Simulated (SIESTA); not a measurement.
# Short convergence ladders for a (100) slab of ZrN (cut from a parent of space group no. 225; 8 atoms in the cell)

```xyz
8
Lattice="3.2288 0.0000 0.0000 -3.2288 3.2288 0.0000 0.0000 0.0000 20.8494" Properties=species:S:1:pos:R:3 pbc="T T T"
N      0.0000     0.0000     7.0000
N     -1.6144     1.6144     9.2831
N      0.0000     0.0000    11.5662
N     -1.6144     1.6144    13.8494
Zr     0.0000     0.0000     9.2831
Zr    -1.6144     1.6144     7.0000
Zr     0.0000     0.0000    13.8494
Zr    -1.6144     1.6144    11.5662
```

Base method: GGA PBE, numerical atomic orbitals DZP, PseudoDojo PBE standard norm-conserving potentials (rewritten from UPF to PSML) (SIESTA 5.4.2).

Base settings: XC.functional = GGA; XC.authors = PBE; potentials = PseudoDojo PBE standard; PAO.BasisSize = DZP; PAO.EnergyShift = 0.01 Ry; MeshCutoff = 300 Ry; kgrid.MonkhorstPack = 7 7 1; OccupationFunction = MP; OccupationMPOrder = 0; ElectronicTemperature = 0.1 eV.

Core times come from one kind of shared machine, to one figure; runs under 30 s give none.

**The vacuum**

The mesh stays at the base's, so the ladder's end is converged at best in this setting alone.

Only quantities that move along the ladder and can be compared are tabulated; forces are left out, as grid noise moves with the cell.

```csv
vacuum between outermost atoms (Å),free energy less the last step's (meV/atom),core time / last (rough)
3.0,-123.46,0.8
5.0,-28.88,1
7.0,-0.33,0.7
10.0,-0.09,1
14.0,0.06,0.9
20.0,-0.05,0.9
30.0,0.00,1
```

Smallest vacuum between outermost atoms (Å) that holds the free energy within 1 meV/atom of the last step, with all finer ones: 7.0; the step before is off by 29 meV/atom.

**The k-point mesh**

Only quantities that move along the ladder and can be compared are tabulated.

| kgrid.MonkhorstPack | free energy less the last step's (meV/atom) | largest difference of a force vector from the last step's (eV/Å) | core time / last (rough) |
|---|---|---|---|
| 3 3 1 | 12.30 | 0.595 | 0.2 |
| 5 5 1 | 3.83 | 0.261 | 0.2 |
| 7 7 1 | -3.33 | 0.174 | 0.3 |
| 8 8 1 | 1.91 | 0.070 | 0.3 |
| 10 10 1 | -0.44 | 0.131 | 0.3 |
| 14 14 1 | 0.17 | 0.014 | 0.2 |
| 19 19 1 | 0.16 | 0.016 | 0.4 |
| 37 37 1 | 0.00 | 0.000 | 1 |

Coarsest kgrid.MonkhorstPack that holds the forces within 0.02 eV/Å: not settled: the last two steps still differ by 0.016 eV/Å, over half the tolerance, so the ladder does not show it.

Coarsest kgrid.MonkhorstPack that holds the free energy within 0.5 meV/atom of the last step, with all finer ones: 10 10 1, at about 0.3 of the last step's time; the step before is off by 1.9 meV/atom.

**The cutoff of the real-space grid**

The mesh stays at the base's, so the ladder's end is converged at best in this setting alone.

Only quantities that move along the ladder and can be compared are tabulated.

```tsv
MeshCutoff	largest difference of a force vector from the last step's (eV/Å)	core time / last (rough)
150 Ry (170 Ry used)	0.010	0.2
180 Ry (248 Ry used)	0.013	0.3
210 Ry (248 Ry used)	0.009	0.3
255 Ry (288 Ry used)	0.008	0.4
300 Ry (339 Ry used)	0.008	0.6
360 Ry (396 Ry used)	0.009	0.5
450 Ry (530 Ry used)	0.006	0.8
600 Ry (620 Ry used)	0.000	1
```

Coarsest MeshCutoff that holds the forces within 0.005 eV/Å: not settled: the last two steps still differ by 0.006 eV/Å, over half the tolerance, so the ladder does not show it.

On the base run: the starting cell has typed, rounded lattice constants, without a prior relaxation at this level. The slab is cut from that crystal, and its faces are unrelaxed. Its lattice was rescaled by up to half a per cent. Spin polarisation is off, though cut faces can carry moments; the slab shows no gap. Values carry the incompleteness of an atom-centred basis. In the base run, forces exceed 1 eV/Å.
